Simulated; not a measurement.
```yaml
crystal:
  lattice:
    - [4.02460, 0.00000, 0.00000]
    - [0.00000, 4.02460, 0.00000]
    - [0.00000, 0.00000, 31.40673]
  atoms:
    - { symbol: Sr, position: [0.00000, 0.00000, 0.00085] }
    - { symbol: O, position: [0.50000, 0.50000, 0.99993] }
    - { symbol: Ti, position: [0.50000, 0.50000, 0.06138] }
    - { symbol: O, position: [0.50000, 0.00000, 0.06156] }
    - { symbol: O, position: [0.00000, 0.50000, 0.06156] }
    - { symbol: Sr, position: [0.00000, 0.00000, 0.12389] }
    - { symbol: O, position: [0.50000, 0.50000, 0.12355] }
    - { symbol: Ti, position: [0.50000, 0.50000, 0.18533] }
    - { symbol: O, position: [0.50000, 0.00000, 0.18538] }
    - { symbol: O, position: [0.00000, 0.50000, 0.18538] }
    - { symbol: Sr, position: [0.00000, 0.00000, 0.24731] }
    - { symbol: O, position: [0.50000, 0.50000, 0.24722] }
    - { symbol: Ti, position: [0.50000, 0.50000, 0.30906] }
    - { symbol: O, position: [0.50000, 0.00000, 0.30907] }
    - { symbol: O, position: [0.00000, 0.50000, 0.30907] }
    - { symbol: Sr, position: [0.00000, 0.00000, 0.37093] }
    - { symbol: O, position: [0.50000, 0.50000, 0.37091] }
    - { symbol: Ti, position: [0.50000, 0.50000, 0.43276] }
    - { symbol: O, position: [0.50000, 0.00000, 0.43276] }
    - { symbol: O, position: [0.00000, 0.50000, 0.43276] }
    - { symbol: Sr, position: [0.00000, 0.00000, 0.49459] }
    - { symbol: O, position: [0.50000, 0.50000, 0.49460] }
    - { symbol: Ti, position: [0.50000, 0.50000, 0.55645] }
    - { symbol: O, position: [0.50000, 0.00000, 0.55644] }
    - { symbol: O, position: [0.00000, 0.50000, 0.55644] }
    - { symbol: Sr, position: [0.00000, 0.00000, 0.61821] }
    - { symbol: O, position: [0.50000, 0.50000, 0.61829] }
    - { symbol: Ti, position: [0.50000, 0.50000, 0.68018] }
    - { symbol: O, position: [0.50000, 0.00000, 0.68013] }
    - { symbol: O, position: [0.00000, 0.50000, 0.68013] }
    - { symbol: Sr, position: [0.00000, 0.00000, 0.74162] }
    - { symbol: O, position: [0.50000, 0.50000, 0.74196] }
    - { symbol: Ti, position: [0.50000, 0.50000, 0.80413] }
    - { symbol: O, position: [0.50000, 0.00000, 0.80395] }
    - { symbol: O, position: [0.00000, 0.50000, 0.80395] }
    - { symbol: Sr, position: [0.00000, 0.00000, 0.86466] }
    - { symbol: O, position: [0.50000, 0.50000, 0.86558] }
    - { symbol: Hf, position: [0.50000, 0.50000, 0.93276] }
    - { symbol: O, position: [0.50000, 0.00000, 0.93276] }
    - { symbol: O, position: [0.00000, 0.50000, 0.93276] }
```

Computed with PBE (plane waves to 420 eV, PAW). Scalar-relativistic, without spin–orbit coupling; the runs are not spin-polarised; PBE gaps are too small against experiment. Its k-point mesh 6×6×1, Fermi–Dirac width 0.01 eV.

This cell holds two materials in layers. Name them, and give its gap.

A (001) superlattice of 7 unit cells of SrTiO3 and 1 of SrHfO3 (both in the cubic perovskite type), in-plane lattice that of KTaO3; the cell holds Sr8O24Ti7Hf1 (SrHfO3 held in this type, which need not be the stable form; untilted and non-polar, as the cell's symmetry holds it, where a distortion can lie lower).
The strain of bulk SrTiO3 held on this lattice, in plane and along the normal is +2.24 %, then -1.30 %. The strain of bulk SrHfO3 held on this lattice, in plane and along the normal comes out as -3.03 %, then +1.45 %. The PBE gap of the superlattice over the mesh and listed points off it is 1.75 eV.
